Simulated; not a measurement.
Antifluorite Rb2S, treated with PBE0 (PAW).

Numerical settings: plane-wave cutoff 460 eV, 6×6×6 k mesh, Fermi–Dirac smearing 0.01 eV, scalar-relativistic PAW data made under PBE.

Pressure at four volumes; x = ln(V/39.158 Å³). One pressure is withheld.

```tsv
V (Å³/atom)	x	P (GPa)
37.200	-0.0513	1.004
39.158	0.0000	0.020
40.137	0.0247	-0.381
41.116	0.0488	?
```

### Question
Pass a parabola P(x) through the three rows shown, estimate the bulk modulus and its pressure derivative near zero pressure, and predict the withheld pressure.

### Answer
Slopes between the rows: (0.020 − (1.004))/(0.0000 − (-0.0513)) = -19.18 and (-0.381 − (0.020))/(0.0247 − (0.0000)) = -16.23 GPa. Their difference over the span 0.0760 is c = 2.95/0.0760 = 38.8 GPa, so P(x) = 1.004 + (-19.18)(x − (-0.0513)) + 38.8 (x − (-0.0513))(x − (0.0000)). At the middle row B = −dP/dx = −[-19.18 + 38.8 × 0.0513] = 17.2 GPa, and B′ = dB/dP = 2c/B = 4.5. At x = 0.0488 the parabola gives -0.726 GPa; the run gives -0.730 GPa. The Birch–Murnaghan fit to the energies at all volumes has B0 = 17.0 GPa and B′ = 4.5.

Note: the volume lies 5 % above that of the published cell.

The program is a first-principles code.
